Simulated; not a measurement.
## MoSi2 under a change: uniaxial strain ε_yy = +1.23 %

The parent structure is MoSi2 (space group I4/mmm, No. 139; a = 3.2169 Å, c = 7.8748 Å; relaxed with 0.1 eV smearing). Axes: x, y, z lie along a, b, c of the conventional cell.

Perturbation: the cell is stretched by 1.23 % along y with no lateral relaxation; the atoms relax in the strained cell.

All numbers come from PBE/PAW, without spin-orbit coupling, earlier PAW set. k-mesh 25×25×25 (Γ-centred); smearing 0.1 eV (Fermi–Dirac).

- Volume per atom: 13.75 Å³ (base 13.58 Å³)
- Space group: Immm (No. 71) (base I4/mmm (No. 139))
- Shortest interatomic distance: 2.596 Å (base 2.598 Å)
- Energy relative to the base (free energy F): +2.4 meV/atom
- Pressure (mean of the normal stresses, compression positive): -2.3 GPa (base 0.0 GPa)
- Band gap: zero (base zero)
- Stress (xx, yy, zz, yz, xz, xy; compression positive): (-1.3, -4.6, -1.0, 0.0, 0.0, 0.0) GPa

No phonon test of stability was made. All final runs are without spin polarisation.
